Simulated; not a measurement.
Start of a relaxation of cubic SrTiO3 (1 1 0) on germanium (1 1 0) (film strained to the substrate, started from cuts of the bulks and a machine-learned relaxation; slabs Ge16 and Sr3Ti3O11, which can lie off the formulas), prepared with a machine-learned potential:

```xyz
33
Lattice="4.0729 0.0000 -0.0007 4.0729 5.7600 -0.0255 -0.6809 -1.0718 26.4758" Properties=species:S:1:pos:R:3 pbc="T T T"
Ge     2.6942     2.7594     2.9915
Ge     4.7074     4.2215     3.1254
Ge     1.5735    -0.7190     0.5610
Ge     3.0476     2.1505     0.3057
Ge     3.0297     2.7796     7.0427
Ge     5.0675     4.2175     7.1058
Ge     0.9253    -0.0837     5.1130
Ge     2.9588     1.3347     5.0182
Ge     3.0269     2.8372    11.0861
Ge     5.0633     4.2897    11.1988
Ge     1.0093    -0.0830     9.1634
Ge     3.0467     1.3472     9.0881
Ge     2.9585     3.6154    14.1447
Ge     5.0020     3.9756    16.0778
Ge     0.9692    -0.1042    13.3681
Ge     3.0073     1.3735    13.0932
Sr     2.9390     4.0116    18.7062
Ti     0.8623     1.1208    18.5427
O      1.0171    -0.4384    17.4514
O      5.0853     2.6363    17.4286
O      3.1233     1.1001    18.8283
Sr     2.9579     1.1302    21.3453
Ti     5.0121     4.0000    21.3594
O      5.1401     2.5419    20.1619
O      1.0632    -0.3469    20.1743
O      3.1210     3.9786    21.4853
Sr     2.9817     3.9998    24.0481
Ti     0.9529     1.1154    24.1313
O      1.0949    -0.3585    22.9452
O      5.1667     2.5498    22.9340
O      3.2063     1.0921    24.2070
O      5.4971     2.5014    25.8039
O      1.4216    -0.3424    25.8034
```

Calculation: PBE (plane waves to 420 eV, PAW). Scalar-relativistic, without spin–orbit coupling; the runs are not spin-polarised. Its k-point mesh 7×4×1, Fermi–Dirac width 0.05 eV.

Held fixed: cell quantities a, b, gamma; free forces relaxed under 0.04 eV/Å.

Q: What does it relax into, and how much energy is released?

A: The energy falls by 1.815 eV, and the end has space group P1.

```xyz
33
Lattice="4.0650 -0.0015 -0.2547 4.0643 5.7583 -0.2994 -2.3308 -1.1647 26.1189" Properties=species:S:1:pos:R:3 pbc="T T T"
Ge     1.5828     2.8986     2.5095
Ge     3.6425     4.4933     2.4221
Ge     2.1976    -0.8742     0.3592
Ge     3.4177     1.9391     0.6051
Ge     1.8089     3.0075     6.6243
Ge     3.8442     4.4414     6.5174
Ge    -0.3695     0.1151     4.7865
Ge     1.6593     1.5433     4.6038
Ge     2.0904     3.0270    10.6900
Ge     4.1222     4.4988    10.5914
Ge    -0.0834     0.1475     8.8346
Ge     1.9486     1.5832     8.6674
Ge     1.6006     3.8241    14.1814
Ge     3.7349     3.7198    15.5206
Ge     0.2410     0.0883    13.0304
Ge     2.1713     1.6857    12.8264
Sr     1.8132     3.7366    18.2862
Ti    -0.2951     0.8485    18.2238
O     -0.1752    -0.6620    17.0796
O      3.8222     2.3998    16.8629
O      2.0056     0.8369    18.3388
Sr     1.9720     0.8556    20.9187
Ti     4.0204     3.7390    20.7569
O      4.1042     2.2772    19.5644
O      0.0300    -0.6260    19.7845
O      2.1786     3.7478    20.9765
Sr     2.1110     3.7925    23.5953
Ti     0.1401     0.8973    23.7650
O      0.2601    -0.5339    22.5356
O      4.3160     2.3990    22.3506
O      2.4285     0.8979    23.6306
O      4.7440     2.1946    25.1740
O      0.6191    -0.5124    25.3223
```
